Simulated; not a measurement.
The parent structure is Ca(OH)$_{2}$ (space group P-3m1, No. 164; a = 3.5612 Å, c = 4.7677 Å; layered).

Perturbation: a negative pressure, −1 GPa.

Levels (PAW): PBEsol (420 eV, no SOC); PBEsol+SOC (420 eV, with spin-orbit coupling).

The geometry is relaxed with PBEsol.

```
Property                                    Result
----------------------------  --------------------
PBEsol valence-band top at Γ  0.00, 0.00, -1.16 eV
PBEsol band gap                            4.07 eV
PBEsol pressure                         -10.0 kbar
```

With PBEsol+SOC at the same geometry, the valence-band top at Γ (three highest Kramers pairs, from the VBM) becomes 0.00, -0.03, -1.17 eV (PBEsol: 0.00, 0.00, -1.16 eV); the band gap decreases by 0.01 eV, from 4.07 eV to 4.06 eV; the pressure stays essentially unchanged (-10.0 kbar against -9.9 kbar).

Single points use the geometry relaxed with PBEsol. The spin-orbit shifts are approximate. Load acts through the strain it causes; cell and atoms are relaxed under it. No phonon test of stability was made. No dispersion term is included in the PBEsol runs.
